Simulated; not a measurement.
Consider a 32-atom cell of In(As,Sb) started in the zinc blende structure, site fractions As 0.625, Sb 0.375, short-range order -0.24 in the first shell of the mixed sites (0 is random, a negative value favours unlike neighbours), space group P-4m2 at the end, an ordered arrangement that its symmetry holds. Its start:

```xyz
32
Lattice="-6.3545 6.3547 6.3547 6.3545 -6.3547 6.3547 6.3545 6.3547 -6.3547" Properties=species:S:1:pos:R:3 pbc="T T T"
In     6.2799     3.0885    -3.2662
In     6.1688    -0.0117    -0.0117
In     6.2799    -3.2662     3.0885
In     3.3629     6.3430    -3.1657
In    -0.1857    -0.0117    -0.0117
In     3.3629     3.1890    -0.0117
In     3.3629    -0.0117     3.1890
In     6.1688     3.1890     3.1890
In     3.3629    -3.1657     6.3430
In    -0.0746     6.4435     0.0888
In    -0.1857     3.1890     3.1890
In     3.2518     6.4435     3.0885
In    -0.0746     0.0888     6.4435
In     3.2518     3.0885     6.4435
In    -3.1026     6.4435     3.0885
In    -3.1026     3.0885     6.4435
Sb     1.5473    -1.5887     4.7660
Sb     7.9431     1.5887     1.5887
Sb     1.5473     4.7660    -1.5887
As    -1.5886     1.5887     4.8205
Sb     1.5886     1.5887     1.5887
As     4.7659     4.8205     1.5887
As     4.7659     1.5887     4.8205
Sb    -4.7245     4.7660     4.7660
As    -1.5886     4.8205     1.5887
As     1.5886     7.9434     1.5887
Sb     1.6299     4.7660     4.7660
As     4.7659    -4.7660     4.7116
As     1.5886     1.5887     7.9434
As     4.7659     4.7116    -4.7660
As     4.7659     1.5887    -1.6431
As     4.7659    -1.6431     1.5887
```

The mixing enthalpy is taken against the end members in the zinc blende type, relaxed in the same cell and mesh.

Computed with PBE (plane waves to 420 eV, PAW). Spin–orbit coupling is left out; with elements this heavy it can move edges by tenths of an eV. Its k-point mesh 3×3×3, Fermi–Dirac width 0.01 eV.

```json
[
 {"end member": "InAs", "weight": "0.625", "volume per atom (Å³)": "29.65", "PBE gap (eV)": "0.00"},
 {"end member": "InSb", "weight": "0.375", "volume per atom (Å³)": "36.43", "PBE gap (eV)": "0.00"}
]
```

Predict the alloy's volume, bond lengths, mixing enthalpy and gap.


```
Property                                                                                                Value
----------------------------------------------------------  -------------------------------------------------
volume per atom                                                                                      32.14 Å³
As–In bonds                                                      2.706 Å on average, from 2.693 to 2.712 (40)
In–Sb bonds                                                      2.837 Å on average, from 2.823 to 2.847 (24)
mixing enthalpy per site of the mixed sublattice                                                       37 meV
departure of the mean lattice parameter from Vegard's line  under 0.15 %, inside the noise of the relaxations
PBE gap over the mesh and listed points off it                                            closed or nearly so
```
